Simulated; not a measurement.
Start of a relaxation of (CsPbCl3)6/(CsGeI3)2 cubic perovskite (001) superlattice on CsPbCl3 (CsPbCl3 and CsGeI3 held in this type, which need not be the stable form; untilted, as the cell's symmetry holds it, where a distortion can lie lower):

```
CELL_PARAMETERS angstrom
      5.73320     0.00000     0.00000
      0.00000     5.73320     0.00000
      0.00000     0.00000    46.75013
ATOMIC_POSITIONS crystal
  Cs 0.00000 0.00000 0.00000
  Cl 0.50000 0.50000 0.00000
  Pb 0.50000 0.50000 0.06132
  Cl 0.50000 0.00000 0.06132
  Cl 0.00000 0.50000 0.06132
  Cs 0.00000 0.00000 0.12263
  Cl 0.50000 0.50000 0.12263
  Pb 0.50000 0.50000 0.18395
  Cl 0.50000 0.00000 0.18395
  Cl 0.00000 0.50000 0.18395
  Cs 0.00000 0.00000 0.24527
  Cl 0.50000 0.50000 0.24527
  Pb 0.50000 0.50000 0.30659
  Cl 0.50000 0.00000 0.30659
  Cl 0.00000 0.50000 0.30659
  Cs 0.00000 0.00000 0.36791
  Cl 0.50000 0.50000 0.36791
  Pb 0.50000 0.50000 0.42922
  Cl 0.50000 0.00000 0.42922
  Cl 0.00000 0.50000 0.42922
  Cs 0.00000 0.00000 0.49054
  Cl 0.50000 0.50000 0.49054
  Pb 0.50000 0.50000 0.55186
  Cl 0.50000 0.00000 0.55186
  Cl 0.00000 0.50000 0.55186
  Cs 0.00000 0.00000 0.61318
  Cl 0.50000 0.50000 0.61318
  Pb 0.50000 0.50000 0.67449
  Cl 0.50000 0.00000 0.67449
  Cl 0.00000 0.50000 0.67449
  Cs 0.00000 0.00000 0.73818
  I  0.50000 0.50000 0.73818
  Ge 0.50000 0.50000 0.80422
  I  0.50000 0.00000 0.80422
  I  0.00000 0.50000 0.80422
  Cs 0.00000 0.00000 0.87027
  I  0.50000 0.50000 0.87027
  Ge 0.50000 0.50000 0.93632
  I  0.50000 0.00000 0.93632
  I  0.00000 0.50000 0.93632
```

Calculation: PBE (plane waves to 420 eV, PAW). No spin–orbit coupling. Its k-point mesh 4×4×1, Fermi–Dirac width 0.01 eV.

Held fixed: cell quantities a, b, angles; free forces relaxed under 0.02 eV/Å.

### Question
What does it relax into, and how much energy is released?

### Answer
The energy falls by 0.318 eV, and the end has space group P4mm, which the start had and the run cannot lower.

```
CELL_PARAMETERS angstrom
      5.73320     0.00000     0.00000
      0.00000     5.73320     0.00000
      0.00000     0.00000    47.37537
ATOMIC_POSITIONS crystal
  Cs 0.00000 0.00000 0.00527
  Cl 0.50000 0.50000 0.99948
  Pb 0.50000 0.50000 0.06341
  Cl 0.50000 0.00000 0.05954
  Cl 0.00000 0.50000 0.05954
  Cs 0.00000 0.00000 0.12859
  Cl 0.50000 0.50000 0.12181
  Pb 0.50000 0.50000 0.18466
  Cl 0.50000 0.00000 0.18021
  Cl 0.00000 0.50000 0.18021
  Cs 0.00000 0.00000 0.25154
  Cl 0.50000 0.50000 0.24381
  Pb 0.50000 0.50000 0.30640
  Cl 0.50000 0.00000 0.30212
  Cl 0.00000 0.50000 0.30212
  Cs 0.00000 0.00000 0.37382
  Cl 0.50000 0.50000 0.36577
  Pb 0.50000 0.50000 0.42830
  Cl 0.50000 0.00000 0.42415
  Cl 0.00000 0.50000 0.42415
  Cs 0.00000 0.00000 0.49582
  Cl 0.50000 0.50000 0.48771
  Pb 0.50000 0.50000 0.55031
  Cl 0.50000 0.00000 0.54623
  Cl 0.00000 0.50000 0.54623
  Cs 0.00000 0.00000 0.61729
  Cl 0.50000 0.50000 0.60961
  Pb 0.50000 0.50000 0.67216
  Cl 0.50000 0.00000 0.66761
  Cl 0.00000 0.50000 0.66761
  Cs 0.00000 0.00000 0.73996
  I  0.50000 0.50000 0.73899
  Ge 0.50000 0.50000 0.81431
  I  0.50000 0.00000 0.80477
  I  0.00000 0.50000 0.80477
  Cs 0.00000 0.00000 0.87123
  I  0.50000 0.50000 0.87362
  Ge 0.50000 0.50000 0.94783
  I  0.50000 0.00000 0.93943
  I  0.00000 0.50000 0.93943
```
